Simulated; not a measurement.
A calculation on SnSe (Cmcm, No. 63, 4 atoms in the cell; start COD 9008296; cell measured at 825 K) returned cohesive energy 3.54 eV/atom, band gap 0.29 eV.

Which level of theory produced these numbers?
(A) r²SCAN
(B) r²SCAN+rVV10
(C) LDA
(D) PBEsol

B, r²SCAN+rVV10

The others give: LDA 4.17 eV/atom, 0.00 eV; PBEsol 3.72 eV/atom, 0.02 eV; r²SCAN 3.32 eV/atom, 0.42 eV.

Unless a cell is named, each level is at its own relaxed cell (LDA 24.78, PBEsol 25.51, r²SCAN 27.35, r²SCAN+rVV10 26.46 Å³/atom).

Spin–orbit coupling is included only where a level's name says +SOC; with heavier elements it mostly lowers gaps and can invert bands. A gap of zero means that the bands touch or overlap. Density-functional gaps are differences of (generalised) Kohn–Sham levels.

Caveats: the relaxation could not lower the start's symmetry, so the cell can be a saddle point above a distorted one (LDA, PBEsol, r²SCAN, r²SCAN+rVV10). The program's density-functional and Hartree–Fock values are scalar-relativistic unless marked +SOC, with PAW data made under PBE.
